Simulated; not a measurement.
Defect: O vacancy in spinel MgAl2O4, neutral cell. Level of theory: PBE, PAW (plane waves to 420 eV).

Settings: 56 host sites, the relaxed PBE lattice, the Γ point alone, smearing 0.01 eV, spin-restricted, no image-charge correction. Energies are static. The charge state is imposed; whether it is stable for some Fermi level was not computed. Forms of the defect that were not tried may lie lower.

Barriers: single points on a 2×2×2 k-point mesh shifted by half a step at the bands' geometries (they differ from the bands' own by up to 0.61 eV, and are uncertain by about as much).

A. a nearby O atom hops onto the vacant site; the atom moves 3.16 Å along (-0.27, 0.00, -0.27) of the unit cell; the moving atom starts with neighbours 3 Al at 1.94; Mg at 2.01 Å and ends with 3 Al at 1.94; Mg at 2.01 Å; saddle order inconclusive, on a symmetry element.
B. a nearby O atom hops onto the vacant site; the atom moves 2.51 Å along (0.22, -0.22, 0.00) of the unit cell; the moving atom starts with neighbours 2 Al at 1.93, Al at 1.95; Mg at 1.98 Å and ends with 2 Al at 1.93, Al at 1.95; Mg at 1.98 Å; saddle order first order.
C. a nearby O atom hops onto the vacant site; the atom moves 2.91 Å along (0.25, 0.25, -0.03) of the unit cell; the moving atom starts with neighbours 2 Al at 1.93, Al at 1.95; Mg at 1.96 Å and ends with 2 Al at 1.93, Al at 1.95; Mg at 1.96 Å; saddle order inconclusive, on a symmetry element.

A band can be held on a symmetry element, so unchecked saddle points there may be too high.

### Question
Order them by forward barrier (lowest first) at the level PBE, PAW.

### Answer
C (3.22 eV), B (3.92 eV), A (5.00 eV)
